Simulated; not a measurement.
Model: C(111) 1x1 surface, 12 top atoms, 3 bilayers, bottom bilayer H-capped and fixed, every top atom capped by H; cell 7.5 x 8.7 Å; about 5 Å thick over the host's atoms, 36 atoms held. All values below come from PBE-D3(BJ) (plane waves to 420 eV, PAW). Sampling: 2x1x1 k points. Some slab states were started with spin and the others were run without it. Slab thickness, cell and mesh are as stated and are not converged limits. Energies are static: no zero-point or thermal part. Each state was relaxed from one prepared geometry.

One HF a cell is brought to the product of an earlier step (HF adds across C-C bond number 1 of a surface C: F to it, H to its neighbour). Relaxed result near the molecule:

```
atom    x (Å)  y (Å)   z (Å)
-----  ------  -----  ------
C(1)    1.280  2.158   6.757
C(3)    0.034  2.903   6.219
C(5)    0.014  2.899   4.675
C(7)    1.260  3.639   4.173
H(15)   1.209  2.113   7.858
C(16)  -0.008  4.369   6.667
C(17)   1.220  6.565   6.677
C(18)   1.118  5.177   6.118
C(20)   1.213  5.110   4.626
H(30)  -0.012  4.409   7.766
H(31)   1.203  6.533   7.776
C(35)   2.591  2.834   6.351
C(37)   2.531  2.924   4.733
C(39)   3.777  3.627   4.188
H(47)   3.898  1.952   7.813
C(48)   3.023  4.054   7.219
C(49)   3.784  6.523   6.756
C(50)   3.853  5.048   6.351
C(51)   2.515  7.240   6.222
C(52)   3.754  5.057   4.729
C(53)   2.519  7.252   4.675
C(54)   2.506  5.804   4.171
H(62)   3.684  3.678   7.992
H(63)   3.787  6.604   7.858
C(80)   5.150  4.349   6.707
F(p0)   2.095  4.597   8.288
H(p1)   2.004  4.700   6.350
F(q0)   2.229  2.768  10.108
H(q1)   2.136  3.516   9.528
```

### Question
What is the adsorption energy against the free HF and the slab before, and how much of it is dispersion?

### Answer
-0.37 eV (negative: bound); the D3 term gives -0.09 eV of it. Its closest contacts to the rest of the cell: H(q1)...F(p0) 1.64 Å, H(q1)...H(62) 2.19 Å, H(q1)...H(15) 2.37 Å.
